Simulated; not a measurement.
# TiCu (P4/nmm, No. 129): properties by level of theory

| level (code) | equilibrium lattice constant a (Å) | lattice parameter c (Å) |
|---|---|---|
| LDA | 3.042 | 5.768 |
| PBEsol | 3.077 | 5.840 |
| HSE06 | 3.107 | 5.905 |

Caveats: hybrids on metals are sensitive to the k mesh and can open a false gap (HSE06). The program's density-functional and Hartree–Fock values are scalar-relativistic unless marked +SOC, with PAW data made under PBE.

The program is a first-principles code.
